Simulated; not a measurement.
## SnO: response to strain

The reference is SnO (space group P4/nmm, No. 129; layered, stacked along the Cartesian z axis; relaxed with 0.1 eV smearing).

```yaml
crystal:
  lattice:
    - [3.76851, 0.00000, 0.00000]
    - [0.00000, 3.76851, 0.00000]
    - [0.00000, 0.00000, 4.55708]
  atoms:
    - { symbol: Sn, position: [0.50000, 0.00000, 0.25383] }
    - { symbol: Sn, position: [0.00000, 0.50000, 0.74617] }
    - { symbol: O, position: [0.00000, 0.00000, 0.00000] }
    - { symbol: O, position: [0.50000, 0.50000, 0.00000] }
```

Cartesian axes are those of the cell as printed.

Strains are applied to the cell and any free atomic positions relax; under biaxial strain the out-of-plane vector relaxes too.

The values are results of PBEsol-D3(BJ) (plane waves to 420 eV, PAW, spin-orbit coupling left out), not measurements.

### Question
Only one of these has a band gap. Which?
(A) isotropic strain +3.43 %
(B) biaxial strain +2.70 %, plane normal [001], relaxed out of plane
(C) biaxial strain +0.28 %, plane normal [001], relaxed out of plane
(D) uniaxial strain ε_yy = +1.24 %
(E) uniaxial strain ε_zz = −5.98 %

### Answer
A, isotropic strain +3.43 %. Computed: biaxial strain +0.28 %, plane normal [001], relaxed out of plane: zero; uniaxial strain ε_zz = −5.98 %: zero; biaxial strain +2.70 %, plane normal [001], relaxed out of plane: zero; isotropic strain +3.43 %: 0.30 eV; uniaxial strain ε_yy = +1.24 %: zero

Whether these cells are dynamically stable was not tested. All final runs are without spin polarisation. The zero or small gap of SnO can change with the level of theory.

The program is a quantum-chemistry and plane-wave code.
